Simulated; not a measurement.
Cell and atoms of liquid or glassy (it is in mid-quench) IGZO (In6Ga12Zn9O35): The frame is taken from the quench, at a set temperature of 1667 K (mean kinetic temperature of the ramp that ends there 1778 K), run with the CHGNet potential and a short-range wall. O atoms were pushed apart under 1.9 Å during the dynamics, to hinder bonds among them. The volume is set by the preparation, not predicted. It is a model cell: composition and starting density were chosen by hand, and all elements were melted together. Formal charges leave 2 electrons over. The stretch lasted under a few ps.

```
CELL_PARAMETERS angstrom
      9.15959     0.00000     0.00000
      0.00000     9.15959     0.00000
      0.00000     0.00000     9.15959
ATOMIC_POSITIONS crystal
  In 0.39984 0.80622 0.80234
  In 0.66682 0.45649 0.36714
  In 0.28247 0.55886 0.37191
  In 0.80180 0.49645 0.83406
  In 0.15079 0.26551 0.35494
  In 0.30846 0.18688 0.71861
  Ga 0.74597 0.94362 0.68627
  Ga 0.14624 0.52495 0.71925
  Ga 0.96893 0.93803 0.23725
  Ga 0.92175 0.53077 0.17904
  Ga 0.44997 0.75715 0.14125
  Ga 0.92534 0.68598 0.51368
  Ga 0.50343 0.50439 0.68899
  Ga 0.91456 0.28770 0.60960
  Ga 0.26821 0.90857 0.42978
  Ga 0.54593 0.14261 0.48099
  Ga 0.01039 0.24043 0.96176
  Ga 0.26722 0.08464 0.02968
  Zn 0.77772 0.83110 0.98534
  Zn 0.53363 0.06930 0.18245
  Zn 0.66869 0.21945 0.84342
  Zn 0.86588 0.19485 0.22091
  Zn 0.09510 0.92031 0.77301
  Zn 0.63569 0.81325 0.40010
  Zn 0.11613 0.72807 0.01285
  Zn 0.52050 0.40876 0.07170
  Zn 0.26579 0.43330 0.02841
  O  0.94214 0.09635 0.36511
  O  0.97553 0.87775 0.04635
  O  0.04448 0.84500 0.41552
  O  0.13543 0.26400 0.57267
  O  0.92856 0.35427 0.30104
  O  0.38692 0.64997 0.98261
  O  0.45819 0.41459 0.50854
  O  0.58151 0.42446 0.86234
  O  0.53425 0.57248 0.19749
  O  0.17593 0.70946 0.80732
  O  0.53760 0.69950 0.61165
  O  0.72852 0.32129 0.52914
  O  0.10913 0.59008 0.15819
  O  0.12119 0.59521 0.52785
  O  0.33563 0.10292 0.38270
  O  0.29905 0.42943 0.78462
  O  0.10205 0.14526 0.15481
  O  0.63341 0.20147 0.29136
  O  0.59616 0.88247 0.87265
  O  0.33803 0.92373 0.08827
  O  0.30276 0.36581 0.23597
  O  0.63900 0.87743 0.18327
  O  0.83030 0.61207 0.03760
  O  0.37836 0.76906 0.32691
  O  0.66061 0.98178 0.52109
  O  0.82176 0.64196 0.35210
  O  0.92864 0.51022 0.66405
  O  0.84572 0.15038 0.73391
  O  0.30041 0.96228 0.67335
  O  0.82180 0.19211 0.00330
  O  0.13915 0.11257 0.86037
  O  0.03081 0.43106 0.91661
  O  0.51503 0.21897 0.67657
  O  0.89612 0.80050 0.70434
  O  0.44884 0.19711 0.01608
```

Method: PBE, scalar-relativistic without spin-orbit coupling (plane waves to 420 eV, PAW). Sampling: the zone centre alone; Fermi-Dirac width 0.1 eV; no spin polarisation.

Task: What static pressure (without the ions' kinetic part) does the frame have on this sampling and cutoff?

Result: 4.11 GPa

Task: Which atoms bear the largest forces, and how large is the r.m.s. force component?

Result: O32 (6.24 eV/Å along [0.18, 0.98, 0.01]), Zn22 (5.96 eV/Å along [-0.76, -0.22, -0.61]), O50 (4.14 eV/Å along [-0.59, 0.24, -0.77]), O28 (3.60 eV/Å along [0.23, -0.76, 0.61]), O46 (3.44 eV/Å along [0.90, 0.34, -0.27]), Ga10 (3.42 eV/Å along [0.40, -0.37, 0.84]), In4 (3.32 eV/Å along [-0.08, 0.39, 0.92]), Ga12 (3.26 eV/Å along [0.86, 0.18, 0.47]). The r.m.s. component is 1.37 eV/Å.
